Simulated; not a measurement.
DFT, HSE06, plane waves, the program's default PAW files, spin-polarised: rock-salt NiO (type II order), antiferromagnetic, 4 atoms, spin-polarised from an antiferromagnetic start (±2 μB on Ni). Basis and mesh were picked for this test and aren't claimed converged.

```yaml
cell: 5.12, 5.12, 5.12 Å; 33.6, 33.6, 33.6°
task: single point
k mesh: 4×4×4
hamiltonian.xc: hse06
kind_of_files: paw
scf.occupations.method: gaussian
scf.occupations.width: 0.05 eV
scf.exx.build: pair_densities
output.forces: true
magnetization.spin_polarized: true
memory maximum (--max-ram): 200GiB
accuracy: medium (default)
basis.precision: auto (default)
basis.xc_grid: 2 (default)
scf.eigensolver.kind: auto (default)
scf.mixing.algorithm: auto (default)
scf.mixing.preconditioner: auto (default)
scf.convergence.dr2_threshold: 1e-07 (default)
scf.lower_state_search: light (default)
k-points after symmetry (for each spin): 13
bands_at_the_start: 32
electrons: 48
plane waves at Γ: 683
cutoff (eV): 420
FFT grid: 20×20×36
symmetry_operations: 12
```

Hardware: Arm Neoverse V2, 96 cores on 1 socket, no SMT, 1 L3 cache group.

Run on 88 threads, it takes 27 s from launch to exit:

```bash
OMP_NUM_THREADS=88 DFT_TIMINGS=1 dft run --backend cpu --threads 88 --max-ram 200GiB --events-out run.ndjson --runs-dir run.runs --progress --plain run.yaml
```

From its output:

```
precision: basis.precision auto
Crystal: 4 atoms, lattice volume = 36.439 Å³
Basis set: ecut = 420 eV, 683 PW (Γ), FFT grids on a1−a3, a2−a3, a3, exchange–correlation on 40×40×72 points (8 copies of the dense FFT grid, shifted against one another)
Bands: 32, of which v1, the nominal top of the filled ones, is band 24 counted from 1 (23 counted from 0)
Symmetry: 12 space group operations
k-points: 13 of 64
Initial density: superposition of atomic densities (chi_scale 0.1, normalization cell, long waves kept (reshape's long-wave potential 0.00 eV rms))
Initial wavefunctions: pseudopotential atomic-orbital guess
Eigensolver: davidson (26 slots)
Real-arithmetic eigensolve: not used (a hybrid's warm-up on two spin channels)
Memory: 2.98 GiB modelled of 181.82 GiB budget (scf loop, 2 %)
Memory: 2.71 GiB modelled of 181.82 GiB budget (cold-start seed, 1 %)
preconditioner: auto → none
preconditioner: auto → Kerker
Initial density: handed on by an earlier stage of this run
Initial wavefunctions: those handed on with the density
Real-arithmetic eigensolve: used at every k-point from the start
Memory: 4.17 GiB modelled of 181.82 GiB budget (hybrid cycle, 2 %)
Memory: 4.48 GiB modelled of 181.82 GiB budget (exchange build, 2 %)
Memory: 4.11 GiB modelled of 181.82 GiB budget (energy derivatives, 2 %)
Memory: 3.65 GiB modelled of 181.82 GiB budget (hybrid band-table solve, 2 %)
...
── phase timings ───────────────────────
phase                  total
ace_build            16.137s
diag                  2.973s
published_bands       2.714s
potential             0.212s
exx_symmetrize        0.212s
density               0.160s
exx_invariance        0.066s
mixing                0.036s
forces                0.032s
xc_out                0.025s
fermi                 0.012s
paw_out               0.007s
complement_search     0.003s
energy_assemble       0.002s
energy                0.001s
hubbard               0.000s
efg                   0.000s
work_function         0.000s
charged_cell          0.000s
Σ                    22.593s
```

Times are wall-clock medians of two to five runs, from launch to exit, with nothing else on the machine. Processes are pinned to neighbouring cores unless said otherwise. The times hold for this build (release build for Arm (Neoverse V2), one process with threads). Scratch files lie in a memory file system.

Question: Read the timing block: which change would cut the largest part, on the same cores and with the result kept within 1.0 meV/atom in energy, 0.020 μB/atom in magnetization, 0.020 μB/atom in absolute magnetization?

Answer: The largest part is building exact exchange (ace_build), 59 % of the time. It holds 8 full builds of exchange (spin channels counted apart), by pair densities in the last cycle, at 2 s a build. One change that relieves it (others may too): going from scf.exx.build = pair_densities, scf.exx.warmup_dr2_ratio = not set to scf.exx.build = auto (default), scf.exx.warmup_dr2_ratio = 0.1, one of the fastest of the measured ones that keep the result: 27 s to 3.2 s (8.7× as fast). The largest move is in building exact exchange (ace_build): 16 s to 0.56 s. The exchange builds carry the change: 8 full builds at 2 s each (pair densities) against 8 at 0.07 s (convolution over the k mesh). Applications of H to a band go from 84257 to 84292. These two results differ by: energy equal as printed, magnetization equal as printed, absolute magnetization under 0.001 μB/atom. Others tried: scf.exx.warmup_dr2_ratio = not set, scf.exx.energy_threshold = 0.001 eV, scf.exx.build = auto (default) (3.2 s); scf.exx.warmup_dr2_ratio = not set, scf.exx.build = auto_tight (3.2 s); scf.exx.warmup_dr2_ratio = not set, scf.exx.build = auto (default) (3.2 s); scf.exx.warmup_dr2_ratio = not set, scf.exx.energy_threshold = 1e-07 eV, scf.exx.build = auto (default) (3.2 s); scf.exx.warmup_dr2_ratio = not set, scf.exx.build = pair_densities, scf.exx.ecutfock_ratio = 4 (27 s).

Keys are those of the program.
